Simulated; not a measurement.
A run: Na with a change (Na → Y); r2SCAN (PAW; 500 eV plane waves; no SOC), earlier PAW set.

Input:

Input:
```yaml
crystal:
  lattice:
    - [-2.0331727954, 2.0331727954, 2.0331727954]
    - [2.0331727954, -2.0331727954, 2.0331727954]
    - [2.0331727954, 2.0331727954, -2.0331727954]
  atoms:
    - { symbol: Y, position: [0, 0, 0] }
basis: { ecutwfc: 500, ecutrho_ratio: 4, xc_grid: 4, fft_grid_basis: typed }
kpoints: { mp_grid: { grid: [16, 16, 16] } }
hamiltonian:
  xc: r2scan
  dispersion: none
  pseudopotentials: { paw: { folder: ./paw }, kind: paw }
scf: { occupations: { method: fermi_dirac, width: 0.05 }, convergence: { dr2_threshold: 0.0000000001 } }
output: { forces: true, stress: true }
checkpoint: { write: state.ck, write_every: 1000 }
```

Output (explanatory and most iteration lines left out):

```
Pseudopotential: Y, paw, valence charge 11
Crystal: 1 atoms, lattice volume = 33.619 Å³
Basis set: ecut = 500 eV, 887 PW (Γ), exchange–correlation on 108×108×108 points (64 copies of the dense FFT grid, shifted against one another)
Bands: 10, of which v1, the nominal top of the filled ones, is band 6 counted from 1 (5 counted from 0)
Symmetry: 48 space group operations
Space group: Im-3m (ITA 229), of the structure as read, at distance tolerance 3.2e-5 Å
k-points: 145 of 4096
Functional: x = r2scan, c = r2scan; τ floored in thin density (d = 2e-4 eV/Å³)
SCF iter   1: F=—  HF=-3859.589762 eV  |F-HF|=—  |Δ(HF+E_count)|=         —  Δρ=1.85e-2  dr2=1.66e-1  dr2_τ=1.97e-3  ethr=1.53e-3  ⟨swp⟩=1.0  Hψ=11149  notcnv=0
SCF iter   2: F=—  HF=-3859.644146 eV  |F-HF|=—  |Δ(HF+E_count)|=   5.44e-2  Δρ=1.30e-2  dr2=8.32e-2  dr2_τ=8.01e-4  ethr=1.51e-3  ⟨swp⟩=2.9  Hψ=2390  notcnv=0
SCF 1 converged in 9 iterations: F = -3859.636872 eV  dr2 = 2.02e-12
SCF converged after 9 iterations
Free energy (F): -3859.636872 eV
Internal energy: -3859.617386 eV  (E = F + TS)
E sigma→0 (E₀):  -3859.627129 eV
Entropy (-TS):   -0.019485 eV (-19.485 meV/atom)
Fermi energy:    9.308832 eV
--- Forces (eV/Å), atoms counted from 1 ---
  atom   1  Y     -0.00000000    -0.00000000     0.00000000
--- Stress (GPa, compression-positive) ---
       -0.001324      -0.000000      -0.000000
        0.000000      -0.001324       0.000000
        0.000000       0.000000      -0.001324
  P = ⅓ Tr σ = -0.0013 GPa (-0.013 kbar)
```

Stability against distortions was not tested. All final runs are without spin polarisation. The cell was made from Na by this change: Na → Y; the result is bcc yttrium, the metal's known high-temperature form (at room temperature it is hcp), here in a static calculation. Y has a high density of states at the Fermi level and may be magnetic at this level.
